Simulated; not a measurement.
Consider Ni3Si in the Cu3Au type structure (space group Pm-3m, No. 221; a = 3.462 Å; not spin-polarised; relaxed with 0.1 eV smearing). Axes: x, y, z lie along the cube axes.

Computed with DFT with PBEsol, PAW potentials and a 420 eV plane-wave cutoff, no spin-orbit coupling.

For the base:

The pressure is 0.0 GPa.

Perturbation: tensile biaxial strain of 0.77 % in the plane normal to [001], as in epitaxy on a mismatched substrate; the out-of-plane cell vector and the atoms relax.

Problem. How does this affect the pressure?

Solution. The pressure (mean of the normal stresses, compression positive) goes from zero to -1.7 GPa.

Problem. How does this affect the out-of-plane strain?

Solution. The out-of-plane strain is -0.78 %.

No phonon test of stability was made. Starting moments died away, wholly or in part, for the base; another magnetic solution may exist. All final runs are without spin polarisation.
